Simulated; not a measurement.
Consider this model of molten Ti₂₄Si₂₄O₃. The frame is taken from the liquid, at a set temperature of 2600 K (mean kinetic temperature of the stretch 3017 K), run with the CHGNet potential and a short-range wall. O atoms were pushed apart under 1.9 Å during the dynamics, to hinder bonds among them. The volume is set by the preparation, not predicted. It is a model cell: composition and starting density were chosen by hand, and all elements were melted together. Formal charges leave 186 electrons over. Levels lie close to the Fermi energy in this frame, and no moments were tried. The stretch lasted under a few ps.

```
Ti8OSi8
1.0
    9.24545     0.00000     0.00000
    0.00000     9.24545     0.00000
    0.00000     0.00000     9.24545
Ti Si O
24 24 3
Direct
  0.93855   0.62006   0.58830
  0.73515   0.75338   0.04661
  0.67197   0.46997   0.93592
  0.11067   0.08834   0.94825
  0.07634   0.84645   0.08938
  0.14255   0.31047   0.21345
  0.36605   0.77463   0.28328
  0.21333   0.33446   0.85791
  0.37740   0.38511   0.56768
  0.70051   0.28193   0.19334
  0.89237   0.11061   0.23381
  0.88873   0.55016   0.26985
  0.00315   0.87993   0.77260
  0.28543   0.96479   0.61509
  0.21016   0.59078   0.06744
  0.71096   0.14386   0.49027
  0.09995   0.18013   0.64432
  0.10534   0.97049   0.43804
  0.31196   0.04971   0.28009
  0.42046   0.37076   0.06502
  0.49837   0.75333   0.66812
  0.82912   0.89798   0.57909
  0.19891   0.64607   0.73325
  0.43374   0.09479   0.04972
  0.42340   0.14233   0.53685
  0.41653   0.57177   0.86321
  0.74639   0.69581   0.80537
  0.64968   0.47765   0.64442
  0.86788   0.84109   0.29279
  0.47620   0.29105   0.82633
  0.10965   0.65474   0.35585
  0.09308   0.42383   0.48941
  0.59025   0.52052   0.18793
  0.82256   0.10326   0.77638
  0.49766   0.83948   0.98608
  0.71411   0.68627   0.43526
  0.63202   0.01690   0.23581
  0.59240   0.88700   0.42793
  0.49287   0.26192   0.31459
  0.31455   0.51388   0.30400
  0.84959   0.37312   0.48982
  0.93113   0.38814   0.77472
  0.26036   0.86194   0.90931
  0.61561   0.97803   0.79127
  0.90542   0.33666   0.03467
  0.66260   0.18590   0.93476
  0.95142   0.59279   0.96237
  0.84243   0.02663   0.99950
  0.01820   0.78764   0.60331
  0.25903   0.19675   0.10555
  0.11390   0.15971   0.35066
```

Computed with PBE, scalar-relativistic without spin-orbit coupling (plane waves to 420 eV, PAW). Sampling: one k-point at (1/4, 1/4, 1/4); Fermi-Dirac width 0.1 eV; no spin polarisation. One k-point is coarse where levels lie close to the Fermi energy, as here: forces can move by some tenths of an eV/Å on a denser mesh.

What static pressure (without the ions' kinetic part) does the frame have on this sampling and cutoff?

7.21 GPa

Which atoms bear the largest forces, and how large is the r.m.s. force component?

Ti1 (5.43 eV/Å along [-0.71, -0.70, -0.04]), Si34 (5.38 eV/Å along [0.64, 0.23, -0.74]), O49 (4.86 eV/Å along [0.75, 0.52, -0.40]), Ti13 (4.84 eV/Å along [0.04, 0.25, 0.97]), Ti14 (4.07 eV/Å along [0.06, -0.83, 0.55]), Ti11 (3.88 eV/Å along [0.81, -0.15, 0.57]), Si38 (3.58 eV/Å along [-0.69, 0.32, 0.65]), Si48 (3.25 eV/Å along [0.41, -0.87, 0.26]). The r.m.s. component is 1.50 eV/Å.
